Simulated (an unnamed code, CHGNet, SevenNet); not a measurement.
# GeS2 (I-42d, No. 122, 6 atoms in the cell; start mp-7582): lattice constant a by level of theory

No measured value is used here.

| level (code) | value (Å) |
|---|---|
| CHGNet 0.3.0 | 5.523 |
| SevenNet-0 | 5.768 |
| SevenNet-l3i5 | 5.759 |
| PBE-D3(BJ) (unnamed code) | 5.456 |
| r²SCAN+rVV10 (unnamed code) | 5.546 |
| HSE06 (unnamed code) | 5.729 |
| PBE0 (unnamed code) | 5.719 |

CHGNet 0.3.0, SevenNet-0, SevenNet-l3i5, PBE-D3(BJ), HSE06, PBE0: the relaxation could not lower the start's symmetry, so the cell can be a saddle point above a distorted one. Cutoffs and k meshes differ between the levels. The unnamed code's density-functional and Hartree–Fock values are scalar-relativistic unless marked +SOC, with PAW data made under PBE.

Machine-learned potentials (CHGNet 0.3.0, SevenNet-0, SevenNet-l3i5) are trained on DFT data: a solid inside that data is no test of them.

A start named mp-… is a Materials Project structure, which need not be a measured phase.

The unnamed code is an electronic-structure program.
